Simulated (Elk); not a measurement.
## Several settings converged on HfN (I4mm, 2 atoms in the cell)

```
CELL_PARAMETERS angstrom
      0.00000     2.24870     2.24870
      2.24870     0.00000     2.24870
      2.24870     2.24870     0.00000
ATOMIC_POSITIONS crystal
  Hf 0.01112 0.01112 0.98888
  N  0.50000 0.50000 0.50000
```

Base method: Elk with PBEsol, all-electron FP-LAPW, Elk's shipped species files, default APW+lo basis.

Base settings: xctype = 22; rgkmax = 7; stype = 3; swidth = 0.00367493 Ha; ngridk = 5 5 5; rmtscf = 0.84.

**The density cutoff**

The second cell is the first with its lattice scaled by 0.98.

The mesh stays at the base's, so the ladder's end is converged at best in this setting alone.

Only quantities that move along the ladder and can be compared are tabulated.

```tsv
gmaxvr	free energy less the last step's (meV/atom)	energy of the compressed cell less the first (meV/atom)
7.2 1/bohr	58.38	52.19
8.1 1/bohr	-10.42	61.56
8.9 1/bohr	-16.95	53.89
10.2 1/bohr	-0.86	57.49
11.5 1/bohr	0.61	58.69
12.6 1/bohr	-0.70	59.13
14.5 1/bohr	0.00	72.34
```

Coarsest gmaxvr that holds the free energy within 2 meV/atom of the last step, with all finer ones: 10.2 1/bohr; the step before is off by 17 meV/atom.

Coarsest gmaxvr that holds the energy of the compressed cell less the first within 2 meV/atom: not settled: the last two steps still differ by 13 meV/atom, over half the tolerance, so the ladder does not show it. That jump comes from the compressed cell's run alone, since the first cell's free energy moves by only 0.70 meV/atom there. After the steady steps before it, it looks like a numerical outlier of that run, not a trend with the cutoff, so 72.34 meV/atom should not be taken as the converged value.

**The setting lmaxapw**

The mesh stays at the base's, so the ladder's end is converged at best in this setting alone.

Only quantities that move along the ladder and can be compared are tabulated.

```csv
lmaxapw,free energy less the last step's (meV/atom)
6,-50.58
7,-22.23
9,-2.55
10,-0.54
12,0.01
14,0.00
```

Coarsest lmaxapw that holds the free energy within 0.5 meV/atom of the last step, with all finer ones: 12; the step before is off by 0.54 meV/atom.

On the base run: the starting cell has typed, rounded lattice constants, without a prior relaxation at this level. Its lattice was rescaled by up to half a per cent. One atom was moved a little off its site on purpose. Values depend on the basis (sphere radii, cutoffs, local orbitals), which need not be converged. Without a gap this mesh is coarse (it stands for a supercell whose shortest vector is 16 Å).

Left out of this page: 2 runs of the series outside the window shown, repeating another row's setting, or not comparable.
